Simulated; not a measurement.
**NbC: response to strain**

Base system: NbC in the rock salt structure (space group Fm-3m, No. 225; relaxed with 0.1 eV smearing).

```
NbC
1.0
    0.00000     2.24108     2.24108
    2.24108     0.00000     2.24108
    2.24108     2.24108     0.00000
C Nb
1 1
Direct
  0.00000   0.00000   0.00000
  0.50000   0.50000   0.50000
```

Cartesian axes are those of the cell as printed.

Strains are applied to the cell and any free atomic positions relax; under biaxial strain the out-of-plane vector relaxes too.

Level of theory: r2SCAN, PAW, cutoff 500 eV, no SOC.

Notes on the quantities. energy relative to the base: free energy F.

| variant | energy relative to the base | space group | volume per atom |
|---|---|---|---|
| base | 0 meV/atom | Fm-3m (No. 225) | 11.26 Å³ |
| biaxial strain −4.12 %, plane normal [111], relaxed out of plane | +79 meV/atom | R-3m (No. 166) | 10.65 Å³ |
| isotropic strain −1.40 % | +20 meV/atom | Fm-3m (No. 225) | 10.79 Å³ |
| isotropic strain −0.71 % | +5.1 meV/atom | Fm-3m (No. 225) | 11.02 Å³ |
| isotropic strain −0.16 % | +0.3 meV/atom | Fm-3m (No. 225) | 11.20 Å³ |
| uniaxial strain ε_xx = −4.84 % | +66 meV/atom | I4/mmm (No. 139) | 10.71 Å³ |
| uniaxial strain ε_xx = −1.95 % | +9.7 meV/atom | I4/mmm (No. 139) | 11.04 Å³ |
| uniaxial strain ε_xx = +0.48 % | +0.5 meV/atom | I4/mmm (No. 139) | 11.31 Å³ |
| uniaxial strain ε_zz = −5.31 % | +81 meV/atom | I4/mmm (No. 139) | 10.66 Å³ |
| uniaxial strain ε_zz = −3.71 % | +37 meV/atom | I4/mmm (No. 139) | 10.84 Å³ |

Whether these cells are dynamically stable was not tested. The final runs are not spin-polarised. An odd electron count without spin: NbC.
